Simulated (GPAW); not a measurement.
# Parameter sweep on BiClO (P4/nmm, 6 atoms in the cell)

```xyz
6
Lattice="3.8934 0.0000 0.0000 0.0000 3.8934 0.0000 0.0000 0.0000 7.4932" Properties=species:S:1:pos:R:3 pbc="T T T"
Bi     0.0000     1.9467     6.2366
Bi     1.9467     0.0000     1.2566
Cl     1.9467     0.0000     4.8974
Cl     0.0000     1.9467     2.5958
O      0.0000     0.0000     0.0000
O      1.9467     1.9467     0.0000
```

Base run A: PBEsol, GPAW PAW datasets PBEsol (made by gpaw-setup) run with GPAW, self-consistent single point.

Its settings: mode = pw; ecut = 950 eV; xc = PBEsol; kpts = 5 5 2; mesh shift (steps) = 0 0 0; occupations.name = fermi-dirac; occupations.width = 0.02 eV; nbands = -4; convergence.bands = -2; symmetry.symmorphic = false; symmetry.tolerance = 0.0005; maxiter = 150.

The starting cell comes from a database of computed structures (which also holds hypothetical and non-ambient phases and stackings), without a prior relaxation at this level. Spin-orbit coupling is off.

ΔF is the free energy per atom less that of run A. 

```json
[
 {"run": "A", "mixer.beta": "default", "ΔF (meV/atom)": "0.00", "largest force (eV/Å)": "0.052", "gap on the mesh (eV)": "2.436", "iterations": "22"},
 {"run": "B", "mixer.beta": "0.01", "ΔF (meV/atom)": "0.00", "largest force (eV/Å)": "0.067", "gap on the mesh (eV)": "2.437", "iterations": "37"},
 {"run": "C", "mixer.beta": "0.02", "ΔF (meV/atom)": "0.00", "largest force (eV/Å)": "0.058", "gap on the mesh (eV)": "2.437", "iterations": "31"},
 {"run": "D", "mixer.beta": "0.1", "ΔF (meV/atom)": "0.00", "largest force (eV/Å)": "0.101", "gap on the mesh (eV)": "2.436", "iterations": "17"},
 {"run": "E", "mixer.beta": "0.15", "ΔF (meV/atom)": "0.00", "largest force (eV/Å)": "0.050", "gap on the mesh (eV)": "2.437", "iterations": "19"},
 {"run": "F", "mixer.beta": "0.2", "ΔF (meV/atom)": "0.00", "largest force (eV/Å)": "0.049", "gap on the mesh (eV)": "2.437", "iterations": "16"},
 {"run": "G", "mixer.beta": "0.3", "ΔF (meV/atom)": "0.00", "largest force (eV/Å)": "0.050", "gap on the mesh (eV)": "2.437", "iterations": "22"},
 {"run": "H", "mixer.beta": "0.4", "ΔF (meV/atom)": "0.00", "largest force (eV/Å)": "0.050", "gap on the mesh (eV)": "2.437", "iterations": "18"}
]
```

Runs B, C, D, E, F, G, H gave the same state as A (within 1 meV/atom). The largest force still scatters from 0.049 to 0.101 eV/Å: the default SCF thresholds converge the energy but leave an error in the forces, which depends on the path of the mixing. A tighter density threshold or a force criterion would be needed to converge them. The fewest iterations to that state were 16 (F); the most were 37.
